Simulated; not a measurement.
Take LiNbO₂ (space group P6_3/mmc, No. 194; a = 2.892 Å, c = 10.393 Å) as the base. Axes: x lies along a and z along c of the hexagonal cell.

Perturbation: biaxial strain +1.78 %, plane normal [001], relaxed out of plane (Cartesian); in-plane vectors clamped, the third vector and the atoms free.

Levels (PAW): PBEsol (420 eV, no spin-orbit coupling); r2SCAN (500 eV, no SOC).

The geometry is relaxed with PBEsol.

```
Property                    Value
--------------------  -----------
PBEsol band gap           1.55 eV
PBEsol pressure         -6.11 GPa
PBEsol gap character  direct at Γ
```

With r2SCAN at the same geometry, the band gap goes up by 0.21 eV to 1.76 eV; the pressure rises by 2.714 GPa, from -6.11 GPa to -3.39 GPa; the gap character remains direct at Γ.

Single points use the geometry relaxed with PBEsol. Their cutoffs differ, which shifts pressures a little. No phonon test of stability was made.
